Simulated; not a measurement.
```yaml
crystal:
  lattice:
    - [3.86904, 0.00000, 0.00000]
    - [0.00000, 5.46735, 0.00000]
    - [0.00000, 0.00000, 8.19352]
  atoms:
    - { symbol: Si, position: [0.00000, 0.00477, 0.00000] }
    - { symbol: Si, position: [0.50000, 0.24523, 0.00000] }
    - { symbol: Ge, position: [0.50000, 0.49214, 0.24338] }
    - { symbol: Ge, position: [0.00000, 0.75786, 0.24338] }
    - { symbol: Ge, position: [0.00000, 0.99265, 0.50000] }
    - { symbol: Ge, position: [0.50000, 0.25735, 0.50000] }
    - { symbol: Ge, position: [0.50000, 0.49214, 0.75662] }
    - { symbol: Ge, position: [0.00000, 0.75786, 0.75662] }
```

These are PBE (plane waves to 420 eV, PAW) values and carry that method's errors. Scalar-relativistic, without spin–orbit coupling; PBE gaps are too small against experiment. Its k-point mesh 8×6×4, Fermi–Dirac width 0.01 eV.

### Question
This cell holds two materials in layers. Name them, and give its gap.

### Answer
A (110) superlattice of 1 layers of Si and 3 of Ge (both in the zinc blende type), in-plane lattice that of Si; the cell holds Si2Ge6.
| Item | Value |
|---|---|
| strain of bulk Ge held on this lattice, in plane and along the normal | -5.03 and -5.10 %, then +3.07 % |
| PBE gap of the superlattice over the mesh and listed points off it | closed, bands overlapping by 0.1 eV |
